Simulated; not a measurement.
# P: element substitutions

Consider P in the black-P type structure (space group Cmce, No. 64; layered, stacked along the Cartesian y axis).

```yaml
crystal:
  lattice:
    - [1.66122, -5.09748, 0.00000]
    - [1.66122, 5.09748, 0.00000]
    - [0.00000, 0.00000, 4.16301]
  atoms:
    - { symbol: P, position: [0.89360, 0.10640, 0.07180] }
    - { symbol: P, position: [0.10640, 0.89360, 0.92820] }
    - { symbol: P, position: [0.39360, 0.60640, 0.42820] }
    - { symbol: P, position: [0.60640, 0.39360, 0.57180] }
```

Each row replaces one element on all its sites; cell and atoms are relaxed.

The values are results of Kohn–Sham DFT with the PBE-D3(BJ) functional, run with PAW and 420 eV plane waves, no spin-orbit coupling, not measurements.

Candidates:
(a) P → Ga
(b) P → Os
(c) P → Ru

For the base:

| Property | Result |
|---|---|
| Volume per atom | 17.63 Å³ |

Question: Order them by volume per atom, lowest first.

Answer: (b) P → Os (15.82 Å³), (c) P → Ru (17.97 Å³), (a) P → Ga (18.17 Å³)

No phonon test of stability was made. As relaxed here, Ga, Os and Ru are hypothetical phases, not in the database extracts checked. All final runs are without spin polarisation. Ga (to Fmmm), Os (to I4/mmm) and Ru changed shape or symmetry markedly on relaxing and may have left the parent's structure type. The program warned that a D3 coordination switch lies within reach, so dispersion energies are less smooth here.
